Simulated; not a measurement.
Base system: ZrSiO₄ (space group I4_1/amd, No. 141).

```
ZrSiO4
1.0
   -3.30815     3.30815     2.98834
    3.30815    -3.30815     2.98834
    3.30815     3.30815    -2.98834
O Si Zr
8 2 2
Direct
  0.13461   0.31897   0.81564
  0.61539   0.93103   0.68436
  0.24667   0.93103   0.31564
  0.50333   0.31897   0.18436
  0.68103   0.86539   0.18436
  0.06897   0.75333   0.68436
  0.06897   0.38461   0.31564
  0.68103   0.49667   0.81564
  0.50000   0.50000   0.00000
  0.25000   0.75000   0.50000
  0.75000   0.25000   0.50000
  0.00000   0.00000   0.00000
```

Cartesian axes are those of the cell as printed.

Calculations: PBEsol (PAW, spin-orbit coupling left out).

Base values:

```
Item                              Value
-----------------------------  --------
Shortest interatomic distance  163.0 pm
```

One thing is altered: compressive biaxial strain of 0.57 % in the plane normal to [001], as in epitaxy on a mismatched substrate; the out-of-plane cell vector and the atoms relax.

**Question.** Predict the new shortest interatomic distance.

**Answer.** The shortest interatomic distance hardly moves (163.0 pm against 162.9 pm).

**Question.** Estimate the effect on the energy relative to the base.

**Answer.** The energy grows by 0.9 meV/atom.

**Question.** Estimate the effect on the out-of-plane strain.

**Answer.** The out-of-plane strain comes out as +0.38 %.

**Question.** Estimate the effect on the in-plane stress.

**Answer.** The mean in-plane stress (compression positive) comes out as +2.2 GPa.

Stability against distortions was not tested.
